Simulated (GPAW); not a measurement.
Worked example: self-consistent single point of AgCl (Fm-3m, 2 atoms in the cell) in GPAW.

Method: LDA (Perdew-Wang 92), LCAO szp(dzp), GPAW PAW datasets LDA (gpaw-data 1.0.1) run with GPAW.

```xyz
2
Lattice="0.0000 2.7563 2.7563 2.7563 0.0000 2.7563 2.7563 2.7563 0.0000" Properties=species:S:1:pos:R:3 pbc="T T T"
Ag     0.0000     0.0000     0.0000
Cl     2.7563     2.7563     2.7563
```

Reference input (self-consistent single point, DFT LDA (Perdew-Wang 92), plane waves, GPAW PAW datasets LDA (gpaw-data 1.0.1)): mode = pw; ecut = 550 eV; xc = LDA; kpts = 7 7 7; mesh shift (steps) = 0.5 0.5 0.5; occupations.name = fermi-dirac; occupations.width = 0.02 eV; nbands = -4; convergence.forces = 0.001 eV/Å; convergence.bands = -2; symmetry.symmorphic = false; symmetry.tolerance = 0.0005. This run's input differs from it in these lines:

```diff
@@ -2,3 +2,2 @@
 from ase.dft.kpoints import monkhorst_pack
-from ase.units import GPa
 from gpaw import GPAW
@@ -13,3 +12,5 @@
 
-calc = GPAW(mode={'name': 'pw', 'ecut': 550},
+calc = GPAW(mode='lcao',
+            h=0.2,
+            basis='szp(dzp)',
             xc='LDA',
@@ -17,4 +18,3 @@
             occupations={'name': 'fermi-dirac', 'width': 0.02},
-            nbands=-4,
-            convergence={'forces': 0.001, 'bands': -2},
+            convergence={'forces': 0.001},
             symmetry={'symmorphic': False, 'tolerance': 0.0005},
@@ -30,4 +30,2 @@
 print(forces.round(5))
-stress = atoms.get_stress()
-print('Stress (GPa, Voigt):', (stress / GPa).round(4))
```

Log, with long lists cut:

```
     iter     time        total  log10-change:
                         energy   eigst   dens  force
iter:   1 --:--:--    -5.917882        c
iter:   2 --:--:--    -5.897476        c -1.63
iter:   3 --:--:--    -5.817349        c -1.67
iter:   4 --:--:--    -5.815906        c -2.11
iter:   5 --:--:--    -5.813215c       c -2.41
iter:   6 --:--:--    -5.812809c       c -2.82
iter:   7 --:--:--    -5.812807c       c -4.25c
iter:   8 --:--:--    -5.812804c       c -4.04c -28.27c
Converged after 8 iterations.

Dipole moment: (-1.436998, -1.436998, -1.436998) |e|*Ang

Energy contributions relative to reference atoms: (reference = -156983.661887)

Kinetic:         +3.021518
Potential:       -1.570463
External:        +0.000000
XC:              -7.545683
Entropy (-ST):   -0.000000
Local:           +0.281824
SIC:             +0.000000
--------------------------
Free energy:     -5.812804
Extrapolated:    -5.812804

Showing only first 2 kpts
 Kpt  Band  Eigenvalues  Occupancy
  0    10      2.32723    2.00000
  0    11      2.68089    2.00000
  0    12      5.58941    0.00000
  0    13     15.20668    0.00000

  1    10      2.20594    2.00000
  1    11      2.20594    2.00000
  1    12      4.93997    0.00000
  1    13     17.03187    0.00000

Fermi level: 4.57703

Gap: 0.736 eV
Transition (v -> c):
  (s=0, k=43, n=11, [0.50, 0.50, 0.50]) -> (s=0, k=1, n=12, [0.07, 0.07, 0.07])
Direct/indirect transitions are different
Direct gap: 2.734 eV
Transition at: (s=0, k=1, n=11, [0.07, 0.07, 0.07])
Energy (eV): -5.812804

Forces in eV/Ang:
  0 Ag   -0.00000    0.00000    0.00000
  1 Cl    0.00000    0.00000    0.00000
```

The run converged in 8 iterations. Against the reference run the free energy rises by 518 meV/atom and the gap on the mesh goes from 0.880 to 0.736 eV.

The starting cell comes from a database of computed structures (which also holds hypothetical and non-ambient phases and stackings), without a prior relaxation at this level. Its lattice was rescaled by a random factor within 2.5 % of one. Values carry the incompleteness of an atom-centred basis.

Cost on one core of a shared machine: roughly 6 min.
